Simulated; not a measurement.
```xyz
9
Lattice="3.2171 0.0000 0.0000 -1.6086 2.7861 0.0000 0.0000 0.0000 33.9500" Properties=species:S:1:pos:R:3 pbc="T T T"
S      1.6086     0.9287     8.5767
Mo     0.0000     1.8574    10.1099
Se     1.6086     0.9287    11.8181
S      1.6086     0.9287    15.3537
Mo     0.0000     0.0000    16.8842
Se     1.6086     0.9287    18.5921
S      1.6086     0.9287    22.1281
Mo     0.0000     1.8574    23.6591
Se     1.6086     0.9287    25.3681
```

Levels used, each named beside its values: PBE+D3(BJ) (plane waves to 420 eV, PAW); PBE+D3(BJ) with spin-orbit coupling (plane waves to 420 eV, PAW). Geometries and values that name no level are of the first. Values not marked SOC have no spin–orbit coupling; the runs are not spin-polarised; PBE gaps are too small against experiment. Its k-point mesh 12×12×1, Fermi–Dirac width 0.01 eV. A dipole correction is on.

Task: Name the layers and their stacking, and give its gap.

Result: 3 layers of MoSSe, started at antiparallel, shifted by (1/3,2/3) (MoSSe trigonal-prismatic (1H); facing S atop Se, which symmetry holds and which is mostly a maximum against sliding).
```
Quantity                                                                                                       Value
---------------------------------------------------------------------  ---------------------------------------------
step of the vacuum level across the stack (top less bottom)                                                 -2.12 eV
PBE gap over the mesh and listed points off it                         0.29 eV, indirect (lowest direct gap 0.31 eV)
valence and conduction edges under the vacuum level of the lower face                               5.99 and 5.70 eV
PBE+SOC gap at the same geometry                                                                             0.21 eV
```
